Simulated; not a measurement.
Levels about the gap of amorphous Si30N40Cu (71 atoms in a cell of 769 Å³, 3.17 g/cm³; zone centre alone, so wide bands show as single levels with stretches between that a denser mesh fills), at the geometry that PBE relaxed, where it gives 0.1 GPa on a denser mesh. The participation number counts the atoms over which a state spreads; weights are charges in smoothed Voronoi cells. The levels come from a single point, so bond lengths are those of that geometry. Method of the levels: PBE, scalar-relativistic without spin-orbit coupling. Sampling: the zone centre alone; Fermi-Dirac width 0.02 eV; collinear spin, started from a total moment of 1 μB (at the end a net moment of 1.0 μB). In the spin-polarised cell the level spacing at the Fermi energy can part levels of unlike spin. At PBE the levels at both edges of the gap are localised (band-tail or defect states), and the first empty levels that spread over some 20 atoms or more lie 2.5 eV above the highest filled one at the zone centre.

A CHGNet melt-quench gave the starting glass, which DFT then relaxed. N atoms were pushed apart under 1.9 Å during the dynamics, to hinder bonds among them. The hot cell started wider than the set density and was brought back towards it in steps. It is the lowest in DFT energy of 2 quenches. It is a model cell: composition and starting density were chosen by hand, and all elements were melted together. No dispersion term was used. Its density started from a set value of 3.04 and ended at 3.17 g/cm³. The simulated quench (nominally 450 K/ps over its main leg) is rapid and tends to freeze in more defects than a deposited or slowly cooled glass has. A cell of this size samples the disorder only roughly. Volume and shape were free in the relaxation. On a 2×2×2 Γ-centred mesh force components of up to 0.15 eV/Å stay, since the relaxation ran on the zone centre alone.

| E - E(highest filled), eV | filling | spin | participation number | largest on | weight N | weight Si | weight Cu |
|---|---|---|---|---|---|---|---|
| -0.71 | filled | up | 7.8 | N, 3 neighbours | 0.90 | 0.10 | 0.00 |
| -0.71 | filled | dn | 8.0 | N, 3 neighbours | 0.90 | 0.10 | 0.00 |
| -0.68 | filled | up | 11.9 | N, 3 neighbours | 0.89 | 0.10 | 0.01 |
| -0.66 | filled | dn | 13.4 | N, 3 neighbours | 0.87 | 0.10 | 0.03 |
| -0.41 | filled | up | 5.5 | N, 3 neighbours | 0.82 | 0.11 | 0.07 |
| -0.39 | filled | dn | 5.4 | N, 3 neighbours | 0.82 | 0.11 | 0.08 |
| 0.00 | filled | up | 6.8 | Cu, 4 neighbours | 0.45 | 0.23 | 0.32 |
| 0.51 | empty | dn | 5.9 | Cu, 4 neighbours | 0.40 | 0.25 | 0.35 |
| 1.65 | empty | up | 6.9 | Si, 4 neighbours | 0.46 | 0.53 | 0.01 |
| 1.67 | empty | dn | 6.9 | Si, 4 neighbours | 0.45 | 0.53 | 0.02 |
| 2.52 | empty | up | 26.0 | Si, 4 neighbours | 0.42 | 0.49 | 0.09 |
| 2.58 | empty | dn | 24.6 | Si, 4 neighbours | 0.42 | 0.51 | 0.08 |
| 2.77 | empty | up | 21.2 | Si, 4 neighbours | 0.48 | 0.52 | 0.01 |
| 2.79 | empty | dn | 19.5 | Si, 4 neighbours | 0.47 | 0.52 | 0.01 |

Most localised among these is the filled level at -0.39 eV, on a N atom, which has 3 neighbours (Si 1.65 Å, Si 1.67 Å, Cu 1.97 Å).
